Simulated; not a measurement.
Input of the mobility step, LDA, finite-displacement electron-phonon coupling, linearised Boltzmann equation, C (Fd-3m). Condition of this run: hydrostatic pressure -10 GPa (the target of the relaxation).

Input:
```
crystal:
  lattice:
    - [0.0, 1.7790234706, 1.7790234706]
    - [1.7790234706, 0.0, 1.7790234706]
    - [1.7790234706, 1.7790234706, 0.0]
  atoms:
    - { symbol: C, position: [0.0, 0.0, 0.0] }
    - { symbol: C, position: [0.25, 0.25, 0.25] }
kpoints:
  mp_grid: { grid: [8, 8, 8] }
hamiltonian:
  xc: lda
  pseudopotentials: { kind: paw }
scf:
  occupations: { method: fixed }
phonons:
  supercell: [4, 4, 4]
  carrier_mobility: { temperatures: [150, 200, 250, 300, 350, 400, 500, 600] }
```

An excerpt of its output:

```
--- Carrier mobility (electrons): potentials and phonons of a 4×4×4 supercell ---
  scattering by the run's harmonic phonons alone; scattering by impurities, by other carriers and their screening is left out, and so is spin–orbit coupling
  band edge at 17.3130 eV
  valley at (0.0000 0.3607 0.3607), 6 points alike, 0.00 meV above the edge
  a displaced site's charge and quadrupole, each over the dielectric constant: up to 0.000 e and 0.214 e·Å; the charges' sum missed by 0.131 e
  the run chose the mesh 122×122×122 (1.5 steps from a valley's bottom to the thermal energy of 150 K, as the couplings on a denser one leave too little of the memory); type phonons.carrier_mobility.mesh for another
  mobility, cm²/(V·s), of a tensor a third of its trace; what the velocities' spread within the cells of the mesh adds; mean energy transported, in kT; Lorenz number, in (k/e)²:
           mesh  steps/k_T     T (K)         cm⁻³     solution         MRTA        SERTA  in cells    energy    Lorenz
    122×122×122       1.47    150.00          few     5.2856e3     5.2549e3     5.1257e3    7.82 %     1.963     1.905
    122×122×122       1.70    200.00          few     3.2983e3     3.2850e3     3.2036e3    5.90 %     1.957     1.835
    122×122×122       1.90    250.00          few     2.2327e3     2.2244e3     2.1716e3    4.71 %     1.939     1.702
    122×122×122       2.08    300.00          few     1.5669e3     1.5610e3     1.5268e3    3.90 %     1.910     1.541
    122×122×122       2.25    350.00          few     1.1240e3     1.1197e3     1.0977e3    3.33 %     1.873     1.388
    122×122×122       2.41    400.00          few     8.2289e2     8.1964e2     8.0553e2    2.91 %     1.832     1.263
    122×122×122       2.69    500.00          few     4.7062e2     4.6876e2     4.6268e2    2.36 %     1.752     1.112
    122×122×122       2.95    600.00          few     2.9303e2     2.9196e2     2.8910e2    2.02 %     1.689     1.070
       61×61×61       0.74    150.00          few     5.7165e3     5.6755e3     5.6543e3   30.70 %     1.870     1.889
       61×61×61       0.85    200.00          few     3.4628e3     3.4463e3     3.4267e3   23.72 %     1.895     1.841
       61×61×61       0.95    250.00          few     2.3029e3     2.2931e3     2.2775e3   19.07 %     1.898     1.713
       61×61×61       1.04    300.00          few     1.5978e3     1.5913e3     1.5798e3   15.79 %     1.885     1.550
       61×61×61       1.13    350.00          few     1.1380e3     1.1333e3     1.1253e3   13.43 %     1.858     1.394
       61×61×61       1.20    400.00          few     8.2939e2     8.2594e2     8.2053e2   11.72 %     1.823     1.266
       61×61×61       1.34    500.00          few     4.7213e2     4.7022e2     4.6783e2    9.47 %     1.748     1.113
       61×61×61       1.47    600.00          few     2.9338e2     2.9229e2     2.9121e2    8.06 %     1.687     1.070
  SERTA leaves out what is scattered into a state
  not converged in the mesh: from the mesh of half the divisions the mobility moves by up to 8.15 %; 7.8 % of it stand in the velocities' spread within the cells; MRTA moves by up to 8.00 %; SERTA moves by up to 10.31 % and is not to be used
  the changes of the potential over all sites missed a rigid shift's by 0.00 % (the site terms' by 0.44 %)
  the long waves of the potentials, up to 0.765 1/Å, are read off 3 elongated supercells
  the phonons are corrected at the wavevectors of the elongated supercells: the repeat alone misses a frequency there by up to 2.78 %, and what leaves one of them out by up to 1.60 %
```

Scattering by harmonic phonons alone: no impurities, screening or carrier-carrier scattering, bands fixed at 0 K. From the mesh of half the divisions the mobilities move by up to 8.15 %, most at 150 K, so they are not converged in the mesh. The mesh was bound by memory.
